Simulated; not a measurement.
Levels about the gap of amorphous B24O36 (60 atoms in a cell of 704 Å³, 1.97 g/cm³; zone centre alone, so wide bands show as single levels with stretches between that a denser mesh fills), at the geometry that PBE-D3(BJ) relaxed, where it gives 0.0 GPa on a denser mesh. The participation number counts the atoms over which a state spreads; weights are charges in smoothed Voronoi cells. The levels come from a single point, so bond lengths are those of that geometry. Method of the levels: PBE-D3(BJ), scalar-relativistic without spin-orbit coupling. Sampling: the zone centre alone; Fermi-Dirac width 0.02 eV; no spin polarisation.

It comes from a melt-quench run on a machine-learned potential (CHGNet), relaxed afterwards by DFT. O atoms were pushed apart under 1.9 Å during the dynamics, to hinder bonds among them. The hot cell started wider than the set density and was brought back towards it in steps. It is the lowest in DFT energy of 2 quenches. It is a model cell: composition and starting density were chosen by hand, and all elements were melted together. The geometry includes D3(BJ) dispersion. Its density started from a set value of 2.14 and ended at 1.97 g/cm³. The quench (nominally 130 K/ps over its main leg) was far faster than any real one, so the model tends to hold more defects than a real film. A cell of this size samples the disorder only roughly. The volume was free in the relaxation, at fixed shape. Stress components on the final sampling reach 1.1 GPa.

```csv
"E - E(highest filled), eV",filling,participation number,largest on,weight O,weight B
-0.32,filled,16.0,"O, 2 neighbours",0.93,0.07
-0.28,filled,20.8,"O, 2 neighbours",0.93,0.07
-0.26,filled,27.0,"O, 2 neighbours",0.93,0.07
-0.21,filled,17.1,"O, 2 neighbours",0.93,0.07
-0.18,filled,21.3,"O, 2 neighbours",0.93,0.07
-0.03,filled,10.6,"O, 2 neighbours",0.93,0.07
0.00,filled,12.1,"O, 2 neighbours",0.93,0.07
6.05,empty,24.9,"B, 3 neighbours",0.39,0.61
6.09,empty,29.3,"B, 3 neighbours",0.42,0.58
6.28,empty,40.3,"B, 3 neighbours",0.49,0.51
6.55,empty,22.3,"B, 3 neighbours",0.34,0.66
6.66,empty,16.4,"B, 3 neighbours",0.34,0.66
6.75,empty,21.7,"B, 3 neighbours",0.36,0.64
6.85,empty,26.7,"B, 3 neighbours",0.34,0.66
```

Most localised among these is the filled level at -0.03 eV, on a O atom, which has 2 neighbours (B 1.37 Å, B 1.40 Å).
